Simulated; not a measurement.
Base system: ZrB2 (space group P6/mmm, No. 191; a = 3.171 Å, c = 3.542 Å; relaxed with 0.1 eV smearing). Axes: x lies along a and z along c of the hexagonal cell.

Method: plane-wave PAW DFT at the PBE level (unnamed code 420 eV), no spin-orbit coupling.

The change: an isotropic linear strain of +1.50 %, atoms relaxed at fixed cell.

Question: Predict the stress tensor and what it implies for the stiffness.

Answer: Stress of the strained cell less that of the base (GPa, compression positive):
```
  -10.1     0.0     0.0
    0.0   -10.1     0.0
    0.0     0.0    -9.1
```

Then B = −ΔP/(ΔV/V₀) with ΔV/V₀ = 0.0457 gives secant stiffness values (nonlinear terms included at this strain): B (at held cell shape, above the free-shape value) ≈ 214 GPa.

As a check, the harmonic strain energy −½ V₀ Δσ:ε is 14 meV/atom; the computed energy rise is 15 meV/atom.

Whether these cells are dynamically stable was not tested. All final runs are without spin polarisation.
